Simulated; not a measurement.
Cost and result by functional for the adsorption energy of NH2 on the 1x1 (100) surface of monoclinic HfO2 (cut with top plane 2 O), one in a 1x1 cell, started at the site 'hollow O-O-O', in the program (plane waves, PAW). Single points on the PBE structure, on one kind of machine; costs are rough ratios of the slab run's core time (references not counted) to the cheapest single point. r2SCAN's cost holds its higher cutoff (500 against 420 eV). Differences are taken against r2SCAN for comparison alone: no measured value is at hand, so the table doesn't rank accuracy. The points keep PBE's geometry, so the relaxation of a polaron and the settling of charge on one site are left out.

Host crystal: monoclinic HfO2, with a band gap (PBE, scalar-relativistic without spin-orbit coupling).

Model: 27-atom slab, 9.3 Å thick at the start under the adsorbate (thin: gaps and levels are the slab's own), 4x4x1 mesh, Fermi-Dirac 0.01 eV, dipole correction, 12 atoms held, the rest relaxed; no symmetry held; spin-polarised, ending with about 1.0 μB a cell; orders that need a larger cell were not tried, no spin-orbit, no U, no dispersion correction. At the end it is bonded to Hf. In PBE it is, or lies within 0.03 eV of, the lowest of the starts that converged. These notes are the PBE run's. RPBE: The program's check for a lower electronic state was not made. r2SCAN: The program's check for a lower electronic state was not made. Adsorption energies are against NH3(g) − ½ H2(g). A negative adsorption energy means that the adsorbate is more stable on the surface than in its reference.

```tsv
functional	relative cost	adsorption energy (eV)	less r2SCAN (eV)
RPBE	1	1.37	0.43
r2SCAN	1	0.94	0.00
PBE (the relaxed run's value)	–	1.22	0.28
```

The values span 0.43 eV, while the single points' costs differ by a factor of roughly 1. Differences are of unrounded values.

The program is a quantum-chemistry and plane-wave code.
